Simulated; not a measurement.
Base system: GaN in the zinc blende structure (space group F-43m, No. 216; a = 4.5488 Å). Axes: x, y, z lie along the cube axes.

Computed with Kohn–Sham DFT with the PBE functional, run with PAW and 420 eV plane waves, spin-orbit coupling left out, earlier PAW set.

A first run, uniaxial strain ε_xx = +0.53 %, gives secant values C11 ≈ 250 GPa and C12 ≈ 130 GPa from its stress. A second run applies biaxial strain −1.06 %, plane normal [001], relaxed out of plane.

### Question
What does linear elasticity predict for −ε⊥/ε∥ in the second run, and what does the run give?

### Answer
Linear elasticity: 2 C12/C11 = 1.04. The run gives 1.02; any difference comes from nonlinear terms at these strains and numerical noise.

Stability against distortions was not tested. This is not the structure that GaN has at room temperature and ambient pressure.
